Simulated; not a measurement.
NiSi, point defects

Start from an 8-atom supercell of NiSi (space group Pnma, No. 62; a = 5.105 Å, b = 3.360 Å, c = 5.504 Å; non-magnetic) at its relaxed geometry.

One neutral defect a cell, atoms relaxed at fixed cell.

The values are results of PBEsol/PAW, no spin-orbit coupling, not measurements.

```csv
variant,pressure,largest displacement of a host atom from its site in the perfect cell
perfect supercell,0.0 GPa,–
C on a Si site,-7.8 GPa,0.19 Å
"Si vacancy, symmetric start",-8.3 GPa,0.13 Å
"Ni on a Si site (antisite), symmetric start",-3.2 GPa,0.27 Å
```

Other magnetic orders, which the real material may have, were not ruled out. The cell is small, so the values are those of an ordered compound at a high defect concentration; dilute-limit values will differ. Defects with a symmetric start kept the site's symmetry and may sit on a saddle; the others started slightly shaken. Seeded moments were not kept for C on a Si site, the base, Si vacancy and Ni on a Si site (antisite). Spin-polarised in the final run: C on a Si site, Si vacancy and Ni on a Si site (antisite); the other runs are not.
